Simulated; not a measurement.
Output of an unnamed-code run (abridged):

```
WARN basis.ecutwfc = 420 eV, the default
WARN dft: RAYON_NUM_THREADS=1 ignored (pool sized by the plan → 1); use --threads N
Pseudopotentials: kind: paw
Pseudopotential: La, paw, valence charge 11
Pseudopotential: F, paw, valence charge 7
Crystal: 8 atoms, lattice volume = 109.268 Å³
Basis set: ecut = 420 eV, 2083 PW (Γ)
Bands: 40, of which v1, the nominal top of the filled ones, is band 32 counted from 1 (31 counted from 0)
Symmetry: 1 space group operations
Space group: P1 (ITA 1), of the structure as read, at distance tolerance 4.8e-5 Å
k-points: 20 of 32 (time reversal used)
PAW frozen core: La, regenerated for the run's functional, and the local potential with it
PAW frozen core: F, regenerated for the run's functional, and the local potential with it
Initial density: superposition of atomic densities (chi_scale 0.1, normalization cell, long waves kept (reshape's long-wave potential 0.00 eV rms))
Initial wavefunctions: pseudopotential atomic-orbital guess
Eigensolver: davidson
Functional: x = slater, c = lda
SCF iter   1: F=—  HF=-16937.114319 eV  |F-HF|=—  |Δ(HF+E_count)|=         —  Δρ=1.65e-1  dr2=3.20e1  ethr=3.10e-3  ⟨swp⟩=3.9  Hψ=2737  notcnv=0  defer=1
all-band conjugate gradients solve this SCF's bands
preconditioner: auto → Resta (q_TF=auto, 2.496 Å⁻¹)
SCF iter   2: F=—  HF=-16932.637733 eV  |F-HF|=—  |Δ(HF+E_count)|=    4.48e0  Δρ=7.23e-2  dr2=3.26e0  ethr=3.10e-3  ⟨swp⟩=4.2  Hψ=2456  notcnv=0  defer=9
SCF iter   3: F=—  HF=-16931.945818 eV  |F-HF|=—  |Δ(HF+E_count)|=   6.92e-1  Δρ=2.27e-2  dr2=5.03e-1  ethr=3.10e-3  ⟨swp⟩=2.0  Hψ=1531  notcnv=0  defer=3
SCF iter   4: F=—  HF=-16931.872013 eV  |F-HF|=—  |Δ(HF+E_count)|=   7.38e-2  Δρ=6.80e-3  dr2=1.21e-1  ethr=7.85e-4  ⟨swp⟩=3.8  Hψ=1703  notcnv=0  defer=38
SCF iter   5: F=—  HF=-16931.839720 eV  |F-HF|=—  |Δ(HF+E_count)|=   3.23e-2  Δρ=5.31e-3  dr2=4.04e-2  ethr=1.89e-4  ⟨swp⟩=3.0  Hψ=1358  notcnv=0  defer=32
SCF iter   6: F=—  HF=-16931.828539 eV  |F-HF|=—  |Δ(HF+E_count)|=   1.12e-2  Δρ=8.79e-4  dr2=5.62e-4  ethr=6.31e-5  ⟨swp⟩=4.0  Hψ=1757  notcnv=0  defer=113
SCF iter   7: F=—  HF=-16931.828690 eV  |F-HF|=—  |Δ(HF+E_count)|=   1.51e-4  Δρ=8.98e-4  dr2=5.16e-4  ethr=8.78e-7  ⟨swp⟩=2.1  Hψ=1495  notcnv=0  defer=117
SCF iter   8: F=—  HF=-16931.828585 eV  |F-HF|=—  |Δ(HF+E_count)|=   1.05e-4  Δρ=2.14e-4  dr2=6.00e-5  ethr=8.06e-7  ⟨swp⟩=2.0  Hψ=1400  notcnv=0  defer=110
SCF iter   9: F=—  HF=-16931.828568 eV  |F-HF|=—  |Δ(HF+E_count)|=   1.73e-5  Δρ=7.90e-5  dr2=8.60e-6  ethr=9.37e-8  ⟨swp⟩=2.0  Hψ=1275  notcnv=0  defer=120
SCF iter  10: F=—  HF=-16931.828565 eV  |F-HF|=—  |Δ(HF+E_count)|=   2.99e-6  Δρ=2.98e-5  dr2=5.46e-7  ethr=1.34e-8  ⟨swp⟩=2.0  Hψ=1440  notcnv=0  defer=120
SCF iter  11: F=-16931.828565 eV  HF=-16931.828565 eV  |F-HF|=2.95e-8  |Δ(HF+E_count)|=   1.25e-7  Δρ=7.45e-6  dr2=4.89e-8  ethr=1.56e-10  ⟨swp⟩=13.3  Hψ=4926  notcnv=0
SCF 1 converged in 11 iterations: F = -16931.828565 eV  dr2 = 4.89e-8
SCF converged after 11 iterations
Free energy (F): -16931.828565 eV
Harris-Foulkes:  -16931.828565 eV  (|F-HF|=2.95e-8)
Internal energy: -16931.828565 eV  (E = F + TS)
E sigma→0 (E₀):  -16931.828565 eV
Fermi energy:    5.888378 eV
--- Per-component energies (eV) ---
  E_band       = -185.331314
  E_kinetic    = 1549.157418
  E_local      = -3781.344931  (includes V_loc(G=0)·N_el)
  E_nonlocal   = 717.121766
  E_hartree    = 1401.396202
  E_xc         = -737.572777
  E_vxc        = -877.446895  (∫ρ·V_xc dr)
  E_paw        = -11638.715537  (= ΣΔE_a)
  E_vpaw       = -595.616780  (= ΣTr[D̂ρ^β])
  E_aug_tail   = 0.004246  (compensation charges beyond the density's cutoff)
  E_ewald      = -4443.198115
  E_core_change = 1.323163  (= ΣΔE_core)
  E_smearing   = -0.000000  (= −TS)
  E_closure    = -0.000000  (closes the sum)
  Σ components = -16931.828565   (vs F -16931.828565, Δ=0.00e0)
--- Forces (eV/Å), atoms counted from 1 ---
  atom   1  La     0.05224355     0.01148415    -0.50167094
  atom   2  La    -0.05631900     0.25151237    -0.06898677
  atom   3  F     -0.08855167    -0.89418041     0.09041818
  atom   4  F      0.07183397     0.68427011     0.34716555
  atom   5  F     -0.05665431     0.16239649     0.28213344
  atom   6  F      0.04729222    -0.32953681    -0.14541698
  atom   7  F      0.04653507    -0.32231604    -0.07306788
  atom   8  F     -0.01637904     0.43635071     0.06943796
  max |Σ_I F_I| component: 1.94e-5 eV/Å
--- Stress (GPa, compression-positive) ---
       -5.604727       0.381459       0.154393
        0.381459      -5.627806       0.717607
        0.154393       0.717607      -4.975482
  P = ⅓ Tr σ = -5.4027 GPa (-54.027 kbar)
  The stress holds the Pulay correction. Without it, at fixed plane waves, as pw.x and ABINIT print it: P = -5.9798 GPa
--- Band table (eV; the first three rows and the last of 20) ---
  k-point 0: bands = ["-22.9944", "-22.8813", "-14.4029", "-14.3378", "-14.1726", "-13.8232", "-13.4379", "-13.2315", "-6.5059", "-6.4645", "-6.4454", "-6.3896", "-6.3599", "-5.7914", "2.3673", "2.3739", "2.4888", "2.5724", "2.7454", "3.4766", [...]
  k-point 1: bands = ["-22.9672", "-22.9096", "-14.4143", "-14.3632", "-14.0887", "-13.8943", "-13.3204", "-13.3160", "-6.4886", "-6.4379", "-6.4236", "-6.3862", "-6.2048", "-6.0996", "2.3740", "2.3962", "2.4384", "2.5079", "3.5009", "3.6518", [...]
  k-point 2: bands = ["-22.9187", "-22.8274", "-14.6235", "-14.5693", "-14.0547", "-13.8266", "-13.5665", "-13.3467", "-6.5905", "-6.4749", "-6.4314", "-6.1962", "-6.0964", "-5.9330", "2.3472", "2.9107", "2.9439", "3.0540", "3.2102", "3.3853", [...]
  k-point 19: bands = ["-22.8420", "-22.7843", "-14.7764", "-14.7248", "-14.0485", "-13.9521", "-13.4857", "-13.4569", "-6.7123", "-6.6561", "-6.4078", "-6.3734", "-5.7683", "-5.7419", "2.9017", "2.9322", "3.3021", "3.3215", "3.5340", "3.7027", [...]
```

The structure:

```
CELL_PARAMETERS angstrom
      4.14986     0.00000     0.00000
     -2.07493     3.59388     0.00000
      0.00000     0.00000     7.32650
ATOMIC_POSITIONS crystal
  La 0.65494 0.31905 0.75708
  La 0.33570 0.66151 0.25642
  F  0.36319 0.70890 0.92082
  F  0.63963 0.29859 0.07336
  F  0.66936 0.33105 0.41074
  F  0.34248 0.69040 0.58291
  F  0.00211 0.00432 0.25380
  F  0.99258 0.98617 0.74489
```

Q: Write an input that gives this output.

A: Other spellings and defaults could give the same log, and not every line can be read from it. The input that was run (DFT, LDA (PW92), plane waves, PAW files made with PBE):

Unnamed-code input:
```yaml
# LaF3
crystal:
  lattice:
    - [4.149860, 0.000000, 0.000000]
    - [-2.074930, 3.593884, 0.000000]
    - [0.000000, 0.000000, 7.326500]
  atoms:
    - { symbol: La, position_ang: [2.055922, 1.146618, 5.546710] }
    - { symbol: La, position_ang: [0.020515, 2.377401, 1.878661] }
    - { symbol: F, position_ang: [0.036270, 2.547719, 6.746351] }
    - { symbol: F, position_ang: [2.034826, 1.073091, 0.537450] }
    - { symbol: F, position_ang: [2.090832, 1.189770, 3.009265] }
    - { symbol: F, position_ang: [-0.011273, 2.481228, 4.270675] }
    - { symbol: F, position_ang: [-0.000189, 0.015515, 1.859444] }
    - { symbol: F, position_ang: [-0.002112, -0.049689, 5.457451] }
kpoints:
  mp_grid: { grid: [4, 4, 2] }
hamiltonian:
  xc: lda
  pseudopotentials: { paw: { folder: ./paw }, kind: paw }
scf:
  occupations: { method: fixed }
output:
  forces: true
  eigenvalues: true
  stress: true
```

The starting cell comes from a database of computed structures (which also holds hypothetical and non-ambient phases and stackings), without a prior relaxation at this level. Its atoms were displaced at random from the sites of space group no. 194. With a pressure of about -5 GPa the cell is away from its equilibrium volume at this level. The unnamed code's pressure includes its estimate of the finite-basis (Pulay) stress. Without the estimate this run gives -5.98 GPa.

The unnamed code is a program for electronic structure.
